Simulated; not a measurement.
## Step by step: energy of the reaction between neutral defects in SiC (4H, P6₃mc)

Consider the energy of the reaction between neutral defects in SiC (4H, P6₃mc). Reaction: cell B + Si (diamond) → cell A. Negative: the products are lower in energy.

A: a supercell of 72 sites of SiC (4H, P6₃mc) with Fe off the lattice sites (3 C at 1.96 Å and 6 Si at 2.21–2.34 Å); spin state with PBE: net moment 2.0 μB a cell.

B: a supercell of 72 sites of SiC (4H, P6₃mc) with Fe on a Si site (4 C at 1.90–1.92 Å); spin state with PBE: no moments.

Setting: static, neutral cells (PAW) whose structures rest at the PBE level. The program runs with its default PAW set. Other levels take these structures. The lattices are those relaxed with PBE, so at other levels the solids can be strained, which adds to the spread. Larger cells are relaxed from a start prepared with the learned potential CHGNet, on a coarser mesh till forces fall under 0.03 eV/Å, which some starts already meet. A dispersion term (D3(BJ), or D4 for r2SCAN) was computed beside these levels and is taken off wherever the name lacks it. Spin states are those reached from the starting moments, not proven ground states. Cell A has symmetry P3m1 within 0.02 Å and got no random move, so less symmetric positions, which may lie lower, weren't tried. Cell B has symmetry P3m1 within 0.02 Å and got no random move, so less symmetric positions, which may lie lower, weren't tried.

Total energies of the cells in eV, at zero smearing width. They compare only within one column; the weights balance every element.

| cell | atoms | weight | PBE | PBEsol |
|---|---|---|---|---|
| A: SiC:Fe_i | 73 | +1 | -36412.90650 | -35717.34163 |
| B: SiC:Fe_Si | 72 | −1 | -35779.11511 | -35097.21463 |
| Si (diamond) | 2 | −1/2 | -1271.61962 | -1242.97967 |

PBE: (-36412.90650) − (-35779.11511) − 1/2 × (-1271.61962) = 2.018 eV.

PBEsol: (-35717.34163) − (-35097.21463) − 1/2 × (-1242.97967) = 1.363 eV.

What follows from the PBE value: Per mole of the reaction as written, 2.018 eV × 96.485 = 194.7 kJ.
